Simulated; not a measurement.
For GeTe (Fm-3m, No. 225; start COD 1539475), LDA (PAW) gives:

```
Item                                   Value
------------------------------  ------------
equilibrium lattice constant a       5.862 Å
cohesive energy                 4.02 eV/atom
band gap                             0.16 eV
```

Question: What does r²SCAN+rVV10 (PAW) give for the same quantities?

Answer: 
- lattice constant a: 5.942 Å (goes up by 1.4 %)
- cohesive energy: 3.30 eV/atom (drops by 0.72 eV/atom)
- band gap: 0.12 eV (decreases by 0.04 eV)

Changes are worked out from the printed values.

Unless a cell is named, each level is at its own relaxed cell (LDA 25.18, r²SCAN+rVV10 26.22 Å³/atom).

Levels without +SOC leave out spin–orbit coupling, which shifts energies and cells of such heavy elements.

Spin–orbit coupling is included only where a level's name says +SOC; with heavier elements it mostly lowers gaps and can invert bands. Density-functional gaps are differences of (generalised) Kohn–Sham levels.

Caveats: the relaxation could not lower the start's symmetry, so the cell can be a saddle point above a distorted one (LDA, r²SCAN+rVV10). The program's density-functional and Hartree–Fock values are scalar-relativistic unless marked +SOC, with PAW data made under PBE.
